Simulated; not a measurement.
For TaS2 (P6₃/mmc, No. 194; undistorted form, which takes a superstructure on cooling), LDA (plane waves, PAW) gives:

| Item | Result |
|---|---|
| lattice parameter a | 3.270 Å |
| lattice parameter c | 11.569 Å |
| bulk modulus B0 | 43.7 GPa |
| cohesive energy | 6.93 eV/atom |

Problem. What does PBEsol (plane waves, PAW) give for the same quantities?

Solution. 
- lattice constant a: 3.294 Å (rises by 0.7 %)
- lattice parameter c: 12.090 Å (increases by 4.5 %)
- bulk modulus: 23.2 GPa (falls by 47 %)
- cohesive energy: 6.36 eV/atom (drops by 0.57 eV/atom)

Changes are worked out from the printed values.

Unless a cell is named, each level is at its own relaxed cell (LDA 17.85, PBEsol 18.93 Å³/atom).

Levels without +SOC leave out spin–orbit coupling, which shifts energies and cells of such heavy elements.

Caveats: the bulk modulus is −V dP/dV from two relaxed cells at ±2 % in volume (LDA, PBEsol). The program's density-functional and Hartree–Fock values are scalar-relativistic unless marked +SOC, with PAW data made under PBE. The LDA cohesive energy is taken against a Ta atom set to a moment of 5 μB, whereas the real atom's ground state (5d³6s²) has 3 μB.
